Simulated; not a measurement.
## Input and output of a self-consistent single point for Zr₃Cd₂ (Pmmm, 5 atoms in the cell) (unnamed code)

Method of the run: RPBE, default PAW files made with PBE (plane waves; the unnamed code).

Input:

Unnamed-code input:
```yaml
# Zr3Cd2
crystal:
  lattice:
    - [5.30000000, 0.00000000, 0.00000000]
    - [0.00000000, 6.52000000, 0.00000000]
    - [0.00000000, 0.00000000, 7.86000000]
  atoms:
    - { symbol: Zr, position_ang: [0.00000000, 0.00000000, 3.93000000] }
    - { symbol: Cd, position_ang: [2.65000000, 3.26000000, 3.93000000] }
    - { symbol: Zr, position_ang: [2.65000000, 0.00000000, 0.00000000] }
    - { symbol: Cd, position_ang: [2.65000000, 0.00000000, 3.93000000] }
    - { symbol: Zr, position_ang: [0.00000000, 0.00000000, 0.00000000] }
basis:
  ecutwfc: 420.0
kpoints:
  mp_grid: { grid: [4, 4, 3] }
hamiltonian:
  xc: rpbe
  pseudopotentials: { kind: paw }
scf:
  occupations: { method: cold, width: 0.1 }
output:
  forces: true
  eigenvalues: true
  stress: true
```

Output (repeated stretches shortened):

```
WARN dft: RAYON_NUM_THREADS=1 ignored (pool sized by the plan → 1); use --threads N
Pseudopotentials: kind: paw
Pseudopotential: Zr, paw, valence charge 12
Pseudopotential: Cd, paw, valence charge 20
Crystal: 5 atoms, lattice volume = 271.610 Å³
Basis set: ecut = 420 eV, 5275 PW (Γ), exchange–correlation on 72×90×108 points (8 copies of the dense FFT grid, shifted against one another)
Bands: 46, of which v1, the nominal top of the filled ones, is band 38 counted from 1 (37 counted from 0)
Symmetry: 8 space group operations
Space group: Pmmm (ITA 47), of the structure as read, at distance tolerance 6.5e-5 Å
k-points: 18 of 48
PAW frozen core: Zr, regenerated for the run's functional, and the local potential with it
PAW frozen core: Cd, regenerated for the run's functional, and the local potential with it
Initial density: superposition of atomic densities (neutral atoms: chi_scale 0, normalization atom), corrected by the library's trained network
Initial wavefunctions: pseudopotential atomic-orbital guess
Eigensolver: davidson
Functional: x = rpbe, c = pbe(β = 0.06672455060314922)
SCF iter   1: F=—  HF=-29087.717129 eV  |F-HF|=—  |Δ(HF+E_count)|=         —  Δρ=1.28e-2  dr2=2.34e0  ethr=1.77e-3  ⟨swp⟩=6.0  Hψ=2805  notcnv=0
all-band conjugate gradients solve this SCF's bands
preconditioner: auto → LDOS
SCF iter   2: F=—  HF=-29087.602289 eV  |F-HF|=—  |Δ(HF+E_count)|=   1.15e-1  S|Δr|=    0.00e0  Δρ=6.39e-3  dr2=1.50e-1  ethr=1.77e-3  ⟨swp⟩=2.1  Hψ=1072  notcnv=0  defer=23
SCF iter   3: F=—  HF=-29087.602726 eV  |F-HF|=—  |Δ(HF+E_count)|=   4.37e-4  S|Δr|=    0.00e0  Δρ=3.57e-3  dr2=8.08e-2  ethr=1.98e-4  ⟨swp⟩=2.0  Hψ=1574  notcnv=0  defer=23
SCF iter   4: F=—  HF=-29087.598581 eV  |F-HF|=—  |Δ(HF+E_count)|=   4.14e-3  S|Δr|=    0.00e0  Δρ=1.22e-3  dr2=1.07e-2  ethr=1.06e-4  ⟨swp⟩=2.0  Hψ=1050  notcnv=0  defer=21
SCF iter   5: F=—  HF=-29087.599140 eV  |F-HF|=—  |Δ(HF+E_count)|=   5.58e-4  S|Δr|=    0.00e0  Δρ=8.17e-4  dr2=5.70e-3  ethr=1.41e-5  ⟨swp⟩=2.3  Hψ=1203  notcnv=0  defer=21
SCF iter   6: F=—  HF=-29087.599148 eV  |F-HF|=—  |Δ(HF+E_count)|=   8.62e-6  S|Δr|=    0.00e0  Δρ=4.11e-4  dr2=1.30e-3  ethr=7.50e-6  ⟨swp⟩=1.9  Hψ=885  notcnv=0  defer=21
SCF iter   7: F=—  HF=-29087.599212 eV  |F-HF|=—  |Δ(HF+E_count)|=   6.38e-5  S|Δr|=    0.00e0  Δρ=2.37e-4  dr2=4.71e-4  ethr=1.71e-6  ⟨swp⟩=2.2  Hψ=1034  notcnv=0  defer=21
SCF iter   8: F=—  HF=-29087.599215 eV  |F-HF|=—  |Δ(HF+E_count)|=   2.80e-6  S|Δr|=    0.00e0  Δρ=1.03e-4  dr2=7.62e-5  ethr=6.20e-7  ⟨swp⟩=2.0  Hψ=923  notcnv=0  defer=21
SCF iter   9: F=—  HF=-29087.599358 eV  |F-HF|=—  |Δ(HF+E_count)|=   1.43e-4  S|Δr|=    0.00e0  Δρ=7.01e-5  dr2=1.53e-5  ethr=1.00e-7  ⟨swp⟩=2.0  Hψ=1070  notcnv=0  defer=21
SCF iter  10: F=—  HF=-29087.599356 eV  |F-HF|=—  |Δ(HF+E_count)|=   1.87e-6  S|Δr|=    0.00e0  Δρ=2.47e-5  dr2=3.73e-6  ethr=2.01e-8  ⟨swp⟩=2.0  Hψ=1470  notcnv=0  defer=21
SCF iter  11: F=—  HF=-29087.599357 eV  |F-HF|=—  |Δ(HF+E_count)|=   3.38e-7  S|Δr|=    0.00e0  Δρ=1.03e-5  dr2=6.58e-7  ethr=4.91e-9  ⟨swp⟩=2.0  Hψ=1054  notcnv=0  defer=21
SCF iter  12: F=-29087.599357 eV  HF=-29087.599357 eV  |F-HF|=9.94e-8  |Δ(HF+E_count)|=   1.04e-7  S|Δr|=    0.00e0  Δρ=3.77e-6  dr2=6.93e-8  ethr=1.32e-10  ⟨swp⟩=8.5  Hψ=3387  notcnv=0
SCF 1 converged in 12 iterations: F = -29087.599357 eV  dr2 = 6.93e-8
SCF converged after 12 iterations
Stability not checked (fill_not_monotonic)
Free energy (F): -29087.599357 eV
Harris-Foulkes:  -29087.599357 eV  (|F-HF|=9.94e-8)
Internal energy: -29087.585131 eV  (E = F + TS)
E sigma→0 (E₀):  -29087.594615 eV
Entropy (-TS):   -0.014226 eV (-2.845 meV/atom)
Fermi energy:    4.070196 eV
--- Per-component energies (eV) ---
  E_band       = -1853.548205
  E_kinetic    = 1994.167604
  E_local      = -14358.857745  (includes V_loc(G=0)·N_el)
  E_nonlocal   = 306.383912
  E_hartree    = 6260.651031
  E_xc         = -827.792238
  E_vxc        = -998.829728  (∫ρ·V_xc dr)
  E_paw        = -17063.910625  (= ΣΔE_a)
  E_vpaw       = -1317.698168  (= ΣTr[D̂ρ^β])
  E_aug_tail   = 0.000106  (compensation charges beyond the density's cutoff)
  E_ewald      = -5397.769934
  E_core_change = -0.457241  (= ΣΔE_core)
  E_smearing   = -0.014226  (= −TS)
  E_closure    = -0.000000  (closes the sum)
  Σ components = -29087.599357   (vs F -29087.599357, Δ=0.00e0)
--- Forces (eV/Å), atoms counted from 1 ---
  atom   1  Zr    -0.00000000     0.00000000     0.00000000
   [... zero for the other atoms too ...]
  max |Σ_I F_I| component: 3.16e-29 eV/Å
--- Stress (GPa, compression-positive) ---
        2.689437      -0.000000       0.000000
       -0.000000      -2.503431      -0.000000
        0.000000      -0.000000      -7.412987
  P = ⅓ Tr σ = -2.4090 GPa (-24.090 kbar)
  The stress holds the Pulay correction. Without it, at fixed plane waves, as pw.x and ABINIT print it: P = -2.4246 GPa
--- Band table (eV; the first three rows and the last of 18) ---
  k-point 0: bands = ["-98.7299", "-98.4206", "-59.9230", "-59.7193", "-59.6699", "-59.4944", "-59.4913", "-59.4537", "-46.0601", "-45.4289", "-45.0806", "-24.2902", "-24.2035", "-23.9659", "-23.9322", "-23.6820", "-23.5052", "-23.3797", "-23.1723", [...]
  k-point 1: bands = ["-98.7299", "-98.4206", "-59.9230", "-59.7193", "-59.6699", "-59.4944", "-59.4913", "-59.4537", "-46.0601", "-45.4289", "-45.0806", "-24.2902", "-24.2034", "-23.9659", "-23.9312", "-23.6820", "-23.5058", "-23.3797", "-23.1729", [...]
  k-point 2: bands = ["-98.7299", "-98.4206", "-59.9230", "-59.7193", "-59.6699", "-59.4944", "-59.4913", "-59.4538", "-46.0601", "-45.4289", "-45.0806", "-24.2902", "-24.2035", "-23.9659", "-23.9322", "-23.6820", "-23.5052", "-23.3797", "-23.1723", [...]
  k-point 17: bands = ["-98.7299", "-98.4206", "-59.9232", "-59.7192", "-59.6699", "-59.4944", "-59.4913", "-59.4538", "-46.0580", "-45.2745", "-45.2422", "-24.2910", "-23.9997", "-23.9321", "-23.5533", "-23.5134", "-23.4164", "-23.2672", [...]
```

The run converged in 12 iterations.

The starting cell comes from a database of published, mostly measured structures (it also holds non-ambient and calculated ones), without a prior relaxation at this level. Its 271.610 Å³ for five atoms is far more room than Zr and Cd take up in their metals, so the structure is probably incomplete or hypothetical, and its energy and stress shouldn't be taken as those of a real Zr–Cd compound. The run was not spin-polarised. The unnamed code's pressure includes its estimate of the finite-basis (Pulay) stress.
